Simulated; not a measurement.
Starting geometry of a relaxation of a model of amorphous Si32O70H4 on silicon (001), as a relaxation without the moments of this run left it. It is a model cell: composition and starting density were chosen by hand.

```
CELL_PARAMETERS angstrom
     11.60362     0.00000     0.00000
      0.00000    11.60362     0.00000
      0.00000     0.00000    25.76249
ATOMIC_POSITIONS crystal
  Si 0.14139 0.19698 0.00987
  Si 0.15119 0.50592 0.02059
  Si 0.18382 0.83124 0.00689
  Si 0.51319 0.12177 0.00003
  Si 0.41933 0.50530 0.98947
  Si 0.45026 0.81939 0.02437
  Si 0.78986 0.16960 0.00644
  Si 0.88039 0.48564 0.00846
  Si 0.86422 0.82658 0.00936
  Si 0.15143 0.00328 0.05153
  Si 0.15687 0.34189 0.07065
  Si 0.15516 0.67668 0.06538
  Si 0.48519 0.99064 0.06734
  Si 0.47389 0.35805 0.05320
  Si 0.48014 0.63962 0.06003
  Si 0.83186 0.99767 0.05638
  Si 0.82720 0.32727 0.06283
  Si 0.83001 0.65673 0.05693
  Si 0.99793 0.98368 0.11212
  Si 0.98898 0.31619 0.11843
  Si 0.98864 0.65788 0.11546
  Si 0.31188 0.99173 0.11550
  Si 0.32877 0.32868 0.11707
  Si 0.32273 0.66189 0.11735
  Si 0.66322 0.99063 0.11025
  Si 0.64833 0.33368 0.10731
  Si 0.65611 0.65338 0.10865
  Si 0.99939 0.14656 0.16742
  Si 0.99316 0.48871 0.16664
  Si 0.99464 0.82321 0.16724
  Si 0.32634 0.15825 0.16758
  Si 0.32437 0.49493 0.16908
  Si 0.32610 0.82613 0.16951
  Si 0.66122 0.16224 0.16134
  Si 0.65782 0.49171 0.16458
  Si 0.66093 0.82226 0.16169
  Si 0.16363 0.15947 0.22246
  Si 0.15833 0.49344 0.22089
  Si 0.15987 0.82276 0.22229
  Si 0.49731 0.15369 0.21674
  Si 0.49418 0.49130 0.21908
  Si 0.49800 0.82046 0.21815
  Si 0.82997 0.15775 0.21582
  Si 0.82665 0.49187 0.21694
  Si 0.82656 0.82882 0.21480
  Si 0.16694 0.99084 0.27388
  Si 0.16434 0.33047 0.27417
  Si 0.16080 0.65526 0.27594
  Si 0.49856 0.98647 0.27033
  Si 0.49638 0.32076 0.26897
  Si 0.49824 0.65468 0.27279
  Si 0.82836 0.99119 0.26927
  Si 0.83912 0.32399 0.26869
  Si 0.83289 0.66357 0.26473
  Si 0.99620 0.99113 0.32240
  Si 0.00038 0.32896 0.32833
  Si 0.98604 0.65950 0.32414
  Si 0.33615 0.98859 0.32647
  Si 0.33348 0.32582 0.32477
  Si 0.33217 0.65549 0.32754
  Si 0.66434 0.98213 0.32215
  Si 0.66976 0.31345 0.31649
  Si 0.67629 0.65544 0.31876
  Si 0.00044 0.15499 0.37519
  Si 0.96312 0.49836 0.38088
  Si 0.00560 0.82601 0.37635
  Si 0.32837 0.15940 0.37685
  Si 0.35573 0.48912 0.38017
  Si 0.33680 0.82017 0.38081
  Si 0.66441 0.15113 0.37178
  Si 0.69378 0.48199 0.36309
  Si 0.67288 0.81433 0.37462
  Si 0.15974 0.13619 0.43019
  Si 0.26655 0.46398 0.46336
  Si 0.16730 0.80403 0.43232
  Si 0.50099 0.18022 0.42486
  Si 0.54237 0.50144 0.41761
  Si 0.51134 0.80723 0.42968
  Si 0.83129 0.16649 0.42344
  Si 0.78874 0.34837 0.45895
  Si 0.83944 0.83589 0.42715
  Si 0.14491 0.96758 0.48893
  Si 0.16493 0.29197 0.48909
  Si 0.13273 0.61467 0.46905
  Si 0.55194 0.95880 0.48433
  Si 0.57502 0.34282 0.47057
  Si 0.56092 0.64849 0.48203
  Si 0.81851 0.00412 0.47816
  Si 0.99015 0.37025 0.54866
  Si 0.96559 0.94510 0.53711
  Si 0.99367 0.29548 0.83151
  Si 0.13338 0.42389 0.74674
  Si 0.37138 0.23380 0.56544
  Si 0.43324 0.75203 0.67713
  Si 0.84155 0.22620 0.62862
  Si 0.48757 0.39278 0.64232
  Si 0.11468 0.88804 0.89380
  Si 0.60009 0.56834 0.64208
  Si 0.29320 0.01402 0.59551
  Si 0.32200 0.34965 0.73545
  Si 0.61148 0.60332 0.84578
  Si 0.48410 0.91329 0.77600
  Si 0.29126 0.92415 0.81247
  Si 0.94902 0.56785 0.68456
  Si 0.18147 0.82328 0.66417
  Si 0.79515 0.44340 0.70495
  Si 0.90041 0.91537 0.82329
  Si 0.65669 0.74393 0.95129
  Si 0.75669 0.30148 0.80577
  Si 0.15708 0.16386 0.89975
  Si 0.51505 0.18398 0.79024
  Si 0.58895 0.16190 0.60961
  Si 0.82602 0.71166 0.49899
  Si 0.82980 0.34130 0.91479
  Si 0.68320 0.82797 0.79362
  Si 0.43570 0.45148 0.51756
  Si 0.08801 0.93090 0.72939
  Si 0.96253 0.00248 0.65806
  Si 0.47620 0.93998 0.59855
  Si 0.40361 0.11678 0.88924
  Si 0.81270 0.78460 0.68915
  Si 0.02223 0.69010 0.58025
  O  0.48240 0.58551 0.52977
  O  0.88014 0.22849 0.80660
  O  0.78325 0.41049 0.76713
  O  0.41290 0.26619 0.76556
  O  0.66130 0.68613 0.79814
  O  0.63167 0.70257 0.89280
  O  0.98225 0.86951 0.87167
  O  0.89031 0.12202 0.66534
  O  0.95227 0.36067 0.88418
  O  0.73574 0.84360 0.73474
  O  0.81918 0.45978 0.40637
  O  0.54146 0.25984 0.65002
  O  0.93730 0.26131 0.58573
  O  0.68380 0.99982 0.49853
  O  0.46821 0.07006 0.94205
  O  0.23677 0.98565 0.53840
  O  0.22397 0.95176 0.64294
  O  0.87679 0.89015 0.65948
  O  0.45620 0.24630 0.01197
  O  0.32572 0.82401 0.99401
  O  0.47305 0.84224 0.72188
  O  0.80692 0.32818 0.66863
  O  0.83367 0.22025 0.94810
  O  0.50358 0.05429 0.76511
  O  0.29374 0.19954 0.89925
  O  0.56994 0.02778 0.62724
  O  0.49353 0.62842 0.68110
  O  0.54192 0.83434 0.96585
  O  0.49889 0.18093 0.85313
  O  0.37951 0.39561 0.68232
  O  0.10994 0.76901 0.61395
  O  0.77301 0.81983 0.95647
  O  0.64636 0.23195 0.78139
  O  0.72420 0.18453 0.59729
  O  0.29861 0.15636 0.60727
  O  0.20743 0.84269 0.84923
  O  0.68729 0.68667 0.50914
  O  0.13433 0.02556 0.90470
  O  0.92116 0.78371 0.54911
  O  0.12799 0.81603 0.94735
  O  0.96108 0.60014 0.62048
  O  0.27084 0.50013 0.98494
  O  0.29165 0.74045 0.67713
  O  0.29479 0.24124 0.51418
  O  0.04279 0.10402 0.02978
  O  0.24554 0.10034 0.01791
  O  0.09577 0.20485 0.84557
  O  0.98294 0.89946 0.77063
  O  0.20164 0.97470 0.76578
  O  0.04007 0.39346 0.79122
  O  0.91176 0.69284 0.71100
  O  0.07390 0.51907 0.70740
  O  0.40309 0.37622 0.58025
  O  0.87657 0.38470 0.50506
  O  0.03197 0.54192 0.43415
  O  0.50679 0.90869 0.53900
  O  0.81024 0.45380 0.95272
  O  0.50163 0.17926 0.55887
  O  0.47848 0.07021 0.46509
  O  0.26465 0.46141 0.76803
  O  0.18869 0.30352 0.72012
  O  0.67914 0.51392 0.69254
  O  0.99762 0.99785 0.59443
  O  0.08778 0.63522 0.53028
  O  0.35029 0.01068 0.85572
  O  0.73299 0.33805 0.86696
  O  0.65251 0.14099 0.99365
  O  0.01987 0.49551 0.99234
  O  0.47669 0.81262 0.62385
  O  0.10871 0.23320 0.94985
  H  0.52841 0.90888 0.94789
  H  0.73649 0.72587 0.65100
  H  0.64603 0.65126 0.98999
  H  0.88067 0.59747 0.50477
```

Level of theory: PBE, scalar-relativistic without spin-orbit coupling (plane waves to 420 eV, PAW). Sampling: the zone centre alone; Fermi-Dirac width 0.01 eV; collinear spin, started from moments on atoms (at the end a net moment of 2.0 μB). One k-point is coarse where levels lie close to the Fermi energy, as here: forces can move by some tenths of an eV/Å on a denser mesh. The cell may change along c alone.

Neighbours within Si-Si 2.60 Å, Si-O 2.08 Å, Si-H 1.70 Å, O-O 1.58 Å, O-H 1.16 Å, H-H 0.90 Å count as bonded. Two cations that share two anions don't count as bonded, nor two that share one unless they lie closer than Si-Si 2.38 Å.

Task: What does the relaxation do?

Result: The energy falls by 0 meV/atom in 10 steps, and the largest force component goes from 0.52 to 0.018 eV/Å. Self-consistency was reached. The volume changes by -0.1 %, to 3464.7 Å³ (the energy change holds a step of up to some meV/atom where a fresh plane-wave basis is taken at the new cell). Stress components of up to 1.6 GPa stay. Mean coordination at one set of cut-offs (metal atoms count anions alone where O, N, F or Cl are present; crystal and film together): Si 3.92 to 3.92, O 2.06 to 2.06, H 1.00 to 1.00.

Task: Which 6 atoms move most, and how (Å, apart from the cell's own change and a common shift)?

Result: 
```tsv
atom	dx	dy	dz
Si9	-0.13	0.01	0.04
Si115	0.09	0.01	0.01
O127	0.08	0.00	-0.03
Si101	0.03	0.00	-0.07
O162	-0.06	0.02	0.03
O154	-0.06	0.01	0.01
```
